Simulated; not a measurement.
A structure of (BaTiO3)4/(SrZrO3)4 cubic perovskite (001) superlattice on SrZrO3 (BaTiO3 and SrZrO3 held in this type, which need not be the stable form; untilted, as the cell's symmetry holds it, where a distortion can lie lower) off equilibrium:

```xyz
40
Lattice="4.1721 0.0000 0.0000 0.0000 4.1721 0.0000 0.0000 0.0000 32.4921" Properties=species:S:1:pos:R:3 pbc="T T T"
Ba     0.0000     0.0000     0.0000
O      2.0860     2.0860     0.0000
Ti     2.0860     2.0860     1.9755
O      2.0860     0.0000     1.9755
O      0.0000     2.0860     1.9755
Ba     0.0000     0.0000     3.9510
O      2.0860     2.0860     3.9510
Ti     2.0860     2.0860     5.9264
O      2.0860     0.0000     5.9264
O      0.0000     2.0860     5.9264
Ba     0.0000     0.0000     7.9019
O      2.0860     2.0860     7.9019
Ti     2.0860     2.0860     9.8774
O      2.0860     0.0000     9.8774
O      0.0000     2.0860     9.8774
Ba     0.0000     0.0000    11.8529
O      2.0860     2.0860    11.8529
Ti     2.0860     2.0860    13.8284
O      2.0860     0.0000    13.8284
O      0.0000     2.0860    13.8284
Sr     0.0000     0.0000    15.8591
O      2.0860     2.0860    15.8591
Zr     2.0860     2.0860    17.9452
O      2.0860     0.0000    17.9452
O      0.0000     2.0860    17.9452
Sr     0.0000     0.0000    20.0312
O      2.0860     2.0860    20.0312
Zr     2.0860     2.0860    22.1172
O      2.0860     0.0000    22.1172
O      0.0000     2.0860    22.1172
Sr     0.0000     0.0000    24.2033
O      2.0860     2.0860    24.2033
Zr     2.0860     2.0860    26.2893
O      2.0860     0.0000    26.2893
O      0.0000     2.0860    26.2893
Sr     0.0000     0.0000    28.3753
O      2.0860     2.0860    28.3753
Zr     2.0860     2.0860    30.4614
O      2.0860     0.0000    30.4614
O      0.0000     2.0860    30.4614
```

These are PBE (plane waves to 420 eV, PAW) values and carry that method's errors. Scalar-relativistic, without spin–orbit coupling; the runs are not spin-polarised. Its k-point mesh 6×6×1, Fermi–Dirac width 0.01 eV.

What forces act on the atoms (eV/Å, in the order given), and what is the pressure?


```json
[
 {"atom": "Ba1", "Fx": "0.000", "Fy": "0.000", "Fz": "0.206"},
 {"atom": "O2", "Fx": "0.000", "Fy": "0.000", "Fz": "1.746"},
 {"atom": "Ti3", "Fx": "0.000", "Fy": "0.000", "Fz": "-0.044"},
 {"atom": "O4", "Fx": "0.000", "Fy": "0.000", "Fz": "-0.038"},
 {"atom": "O5", "Fx": "0.000", "Fy": "0.000", "Fz": "-0.038"},
 {"atom": "Ba6", "Fx": "0.000", "Fy": "0.000", "Fz": "0.024"},
 {"atom": "O7", "Fx": "0.000", "Fy": "0.000", "Fz": "0.037"},
 {"atom": "Ti8", "Fx": "0.000", "Fy": "0.000", "Fz": "0.004"},
 {"atom": "O9", "Fx": "0.000", "Fy": "0.000", "Fz": "-0.005"},
 {"atom": "O10", "Fx": "0.000", "Fy": "0.000", "Fz": "-0.005"},
 {"atom": "Ba11", "Fx": "0.000", "Fy": "0.000", "Fz": "0.006"},
 {"atom": "O12", "Fx": "0.000", "Fy": "0.000", "Fz": "0.000"},
 {"atom": "Ti13", "Fx": "0.000", "Fy": "0.000", "Fz": "-0.004"},
 {"atom": "O14", "Fx": "0.000", "Fy": "0.000", "Fz": "-0.004"},
 {"atom": "O15", "Fx": "0.000", "Fy": "0.000", "Fz": "-0.004"},
 {"atom": "Ba16", "Fx": "0.000", "Fy": "0.000", "Fz": "0.095"},
 {"atom": "O17", "Fx": "0.000", "Fy": "0.000", "Fz": "0.047"},
 {"atom": "Ti18", "Fx": "0.000", "Fy": "0.000", "Fz": "0.632"},
 {"atom": "O19", "Fx": "0.000", "Fy": "0.000", "Fz": "0.317"},
 {"atom": "O20", "Fx": "0.000", "Fy": "0.000", "Fz": "0.317"},
 {"atom": "Sr21", "Fx": "0.000", "Fy": "0.000", "Fz": "-0.240"},
 {"atom": "O22", "Fx": "0.000", "Fy": "0.000", "Fz": "-1.400"},
 {"atom": "Zr23", "Fx": "0.000", "Fy": "0.000", "Fz": "0.003"},
 {"atom": "O24", "Fx": "0.000", "Fy": "0.000", "Fz": "0.025"},
 {"atom": "O25", "Fx": "0.000", "Fy": "0.000", "Fz": "0.025"},
 {"atom": "Sr26", "Fx": "0.000", "Fy": "0.000", "Fz": "-0.015"},
 {"atom": "O27", "Fx": "0.000", "Fy": "0.000", "Fz": "-0.043"},
 {"atom": "Zr28", "Fx": "0.000", "Fy": "0.000", "Fz": "0.008"},
 {"atom": "O29", "Fx": "0.000", "Fy": "0.000", "Fz": "-0.001"},
 {"atom": "O30", "Fx": "0.000", "Fy": "0.000", "Fz": "-0.001"},
 {"atom": "Sr31", "Fx": "0.000", "Fy": "0.000", "Fz": "0.002"},
 {"atom": "O32", "Fx": "0.000", "Fy": "0.000", "Fz": "-0.011"},
 {"atom": "Zr33", "Fx": "0.000", "Fy": "0.000", "Fz": "0.011"},
 {"atom": "O34", "Fx": "0.000", "Fy": "0.000", "Fz": "-0.002"},
 {"atom": "O35", "Fx": "0.000", "Fy": "0.000", "Fz": "-0.002"},
 {"atom": "Sr36", "Fx": "0.000", "Fy": "0.000", "Fz": "-0.056"},
 {"atom": "O37", "Fx": "0.000", "Fy": "0.000", "Fz": "-0.055"},
 {"atom": "Zr38", "Fx": "0.000", "Fy": "0.000", "Fz": "-0.978"},
 {"atom": "O39", "Fx": "0.000", "Fy": "0.000", "Fz": "-0.279"},
 {"atom": "O40", "Fx": "0.000", "Fy": "0.000", "Fz": "-0.279"}
]
```

Pressure: -3.68 GPa.
